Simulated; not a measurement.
Start of a relaxation of bcc Mo (1 1 0) on Si0.875Ge0.125, ordered (0 0 1), P on 2 of 4 substrate sites at each interface (film strained to the substrate, started from cuts of the bulks and a machine-learned relaxation; slabs P4Si30Ge2 and Mo45, which can lie off the formulas), prepared with a machine-learned potential:

```
CELL_PARAMETERS angstrom
      7.77866     0.00000     0.00343
      0.00000     7.77866     0.04447
      0.01080     2.09079    23.19826
ATOMIC_POSITIONS crystal
  P  0.42875 0.49312 0.04789
  P  0.08434 0.99389 0.04880
  Si 0.41551 0.97505 0.05179
  Si 0.10659 0.55580 0.05513
  Ge 0.50226 0.43249 0.27070
  Ge 0.98649 0.93684 0.27069
  Si 0.50345 0.94391 0.27038
  Si 0.98585 0.43802 0.27046
  Si 0.49027 0.22903 0.09587
  Si 0.99630 0.76573 0.10820
  Si 0.64342 0.74306 0.05562
  Si 0.98382 0.27204 0.06997
  Si 0.75549 0.22916 0.14297
  Si 0.25336 0.72645 0.16000
  Si 0.23545 0.22796 0.15180
  Si 0.73157 0.72390 0.15248
  Si 0.74197 0.96415 0.20662
  Si 0.23981 0.45315 0.21397
  Si 0.24899 0.96478 0.21450
  Si 0.74780 0.45215 0.20673
  P  0.47097 0.28293 0.49363
  P  0.04349 0.74795 0.49297
  Si 0.46126 0.96954 0.48731
  Si 0.02199 0.43249 0.48977
  Si 0.50556 0.16448 0.33305
  Si 0.98286 0.66409 0.33160
  Si 0.51353 0.67540 0.32859
  Si 0.97749 0.17361 0.33010
  Si 0.75047 0.14416 0.39973
  Si 0.25456 0.65035 0.37838
  Si 0.23531 0.15333 0.38067
  Si 0.73898 0.64886 0.39970
  Si 0.75061 0.87456 0.47006
  Si 0.25895 0.38614 0.43767
  Si 0.23615 0.88261 0.43465
  Si 0.74216 0.37603 0.46319
  Mo 0.91595 0.93959 0.56361
  Mo 0.58952 0.06419 0.57382
  Mo 0.90884 0.60253 0.57567
  Mo 0.58448 0.73364 0.56348
  Mo 0.90499 0.26498 0.57372
  Mo 0.24983 0.83732 0.56308
  Mo 0.59130 0.40361 0.57307
  Mo 0.25653 0.50496 0.55688
  Mo 0.24007 0.17545 0.55717
  Mo 0.75213 0.13696 0.67203
  Mo 0.41038 0.25490 0.66668
  Mo 0.74985 0.80656 0.66840
  Mo 0.41418 0.91999 0.66681
  Mo 0.74810 0.47465 0.67338
  Mo 0.08741 0.02593 0.66644
  Mo 0.41297 0.58793 0.66638
  Mo 0.08657 0.69380 0.66716
  Mo 0.08876 0.35982 0.66647
  Mo 0.58000 0.33340 0.76966
  Mo 0.24782 0.44562 0.76922
  Mo 0.58187 0.99871 0.76903
  Mo 0.24913 0.10997 0.76885
  Mo 0.58237 0.66652 0.76912
  Mo 0.92033 0.22050 0.76922
  Mo 0.24988 0.77558 0.76993
  Mo 0.91964 0.88472 0.76880
  Mo 0.91832 0.55397 0.77034
  Mo 0.41227 0.52251 0.87102
  Mo 0.08346 0.63606 0.87490
  Mo 0.41748 0.19705 0.86918
  Mo 0.07737 0.30431 0.86975
  Mo 0.41836 0.85772 0.86809
  Mo 0.74551 0.40799 0.87141
  Mo 0.07834 0.96305 0.87109
  Mo 0.75125 0.08068 0.86897
  Mo 0.75934 0.74428 0.86944
  Mo 0.27002 0.72539 0.97675
  Mo 0.91742 0.81185 0.98737
  Mo 0.23883 0.38705 0.97319
  Mo 0.90813 0.48307 0.97393
  Mo 0.24483 0.05539 0.96017
  Mo 0.59154 0.60043 0.96327
  Mo 0.90871 0.15644 0.97191
  Mo 0.56088 0.26165 0.98487
  Mo 0.59924 0.94641 0.96327
```

Computed with PBE (plane waves to 420 eV, PAW). Scalar-relativistic, without spin–orbit coupling; the runs are not spin-polarised. Its k-point mesh 4×4×1, Fermi–Dirac width 0.05 eV.

Held fixed: cell quantities a, b, gamma; free forces relaxed under 0.04 eV/Å.

What does it relax into, and how much energy is released?

The energy falls by 3.573 eV, and the end has space group P1.

```
CELL_PARAMETERS angstrom
      7.77862    -0.00018     0.02355
     -0.00009     7.77819     0.09590
      0.07082     2.24466    23.09123
ATOMIC_POSITIONS crystal
  P  0.39674 0.50006 0.04888
  P  0.04347 0.98217 0.04993
  Si 0.42089 0.93258 0.06182
  Si 0.09130 0.56348 0.05281
  Ge 0.50794 0.44444 0.26920
  Ge 0.98180 0.94746 0.26790
  Si 0.50838 0.96547 0.26974
  Si 0.99298 0.45565 0.26478
  Si 0.48423 0.21748 0.08925
  Si 0.03766 0.75451 0.12118
  Si 0.69353 0.72861 0.05156
  Si 0.97675 0.26479 0.07556
  Si 0.74274 0.24144 0.14226
  Si 0.31499 0.76328 0.15526
  Si 0.23106 0.24192 0.14679
  Si 0.74983 0.73210 0.15103
  Si 0.73796 0.97821 0.20284
  Si 0.25531 0.47623 0.20653
  Si 0.25188 0.98482 0.21420
  Si 0.74987 0.46022 0.20488
  P  0.43770 0.27020 0.49371
  P  0.05682 0.77836 0.49325
  Si 0.44588 0.95319 0.49033
  Si 0.03909 0.46449 0.48837
  Si 0.50515 0.17959 0.33410
  Si 0.98981 0.67368 0.32933
  Si 0.53838 0.69114 0.32477
  Si 0.95922 0.18996 0.32523
  Si 0.73801 0.16210 0.40221
  Si 0.27199 0.66819 0.36905
  Si 0.21997 0.16934 0.37244
  Si 0.75905 0.65992 0.40133
  Si 0.75014 0.88989 0.46842
  Si 0.25533 0.40324 0.42625
  Si 0.24147 0.89767 0.42427
  Si 0.74434 0.38838 0.46795
  Mo 0.91440 0.94383 0.56694
  Mo 0.58766 0.05717 0.57930
  Mo 0.91651 0.60660 0.57981
  Mo 0.58898 0.72710 0.56811
  Mo 0.91395 0.27116 0.57142
  Mo 0.25006 0.83123 0.57459
  Mo 0.58916 0.39739 0.56967
  Mo 0.25513 0.49967 0.57185
  Mo 0.24734 0.16461 0.57403
  Mo 0.75089 0.13655 0.67191
  Mo 0.41297 0.24605 0.67206
  Mo 0.74837 0.80181 0.67104
  Mo 0.41636 0.91283 0.67265
  Mo 0.74790 0.46761 0.67275
  Mo 0.07885 0.02050 0.67236
  Mo 0.41779 0.57949 0.67027
  Mo 0.08251 0.68936 0.67269
  Mo 0.08583 0.35502 0.67109
  Mo 0.58023 0.32494 0.77100
  Mo 0.24775 0.43548 0.77090
  Mo 0.58106 0.99171 0.77058
  Mo 0.24587 0.10239 0.77093
  Mo 0.58077 0.65852 0.77072
  Mo 0.91342 0.21335 0.77163
  Mo 0.24791 0.76773 0.77076
  Mo 0.91432 0.88034 0.77089
  Mo 0.91424 0.54558 0.77053
  Mo 0.41019 0.51234 0.86912
  Mo 0.07710 0.62475 0.87035
  Mo 0.41549 0.18214 0.86915
  Mo 0.07558 0.28958 0.87049
  Mo 0.41336 0.84854 0.86842
  Mo 0.74266 0.40408 0.87050
  Mo 0.08041 0.95917 0.87006
  Mo 0.74656 0.06980 0.87052
  Mo 0.74920 0.73603 0.86891
  Mo 0.24860 0.70786 0.96437
  Mo 0.91045 0.81744 0.97062
  Mo 0.24608 0.37029 0.96544
  Mo 0.90923 0.47724 0.97294
  Mo 0.24171 0.03602 0.96930
  Mo 0.58054 0.59080 0.96618
  Mo 0.90143 0.15546 0.96838
  Mo 0.57172 0.25265 0.97370
  Mo 0.57782 0.92786 0.96634
```
